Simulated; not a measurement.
**A computed series for Tl: pressure series**

Consider Tl in the hcp (Mg type) structure (space group P6_3/mmc, No. 194; a = 3.5200 Å, c = 5.6016 Å).

Cell and atoms are relaxed at each pressure.

The values are results of r2SCAN/PAW, no spin-orbit coupling, not measurements.

```json
[
 {"P (GPa)": "-2.00", "V (Å³/atom)": "32.518"},
 {"P (GPa)": "-1.00", "V (Å³/atom)": "31.115"},
 {"P (GPa)": "3.00", "V (Å³/atom)": "27.832"},
 {"P (GPa)": "7.00", "V (Å³/atom)": "25.921"},
 {"P (GPa)": "15.00", "V (Å³/atom)": "23.544"},
 {"P (GPa)": "30.00", "V (Å³/atom)": "21.012"},
 {"P (GPa)": "50.00", "V (Å³/atom)": "19.045"},
 {"P (GPa)": "74.99", "V (Å³/atom)": "17.484"},
 {"P (GPa)": "99.99", "V (Å³/atom)": "16.399"}
]
```

### Question
Fit a third-order Birch–Murnaghan equation of state.

### Answer
Least squares on P(V) = (3B₀/2)[(V₀/V)^(7/3) − (V₀/V)^(5/3)]·[1 + (3/4)(B₀′ − 4)((V₀/V)^(2/3) − 1)] gives V₀ = 30.06 Å³/atom, B₀ = 31 GPa and B₀′ = 5.5.

Load acts through the strain it causes; cell and atoms are relaxed under it. Whether these cells are dynamically stable was not tested. No other phases were tried under pressure.
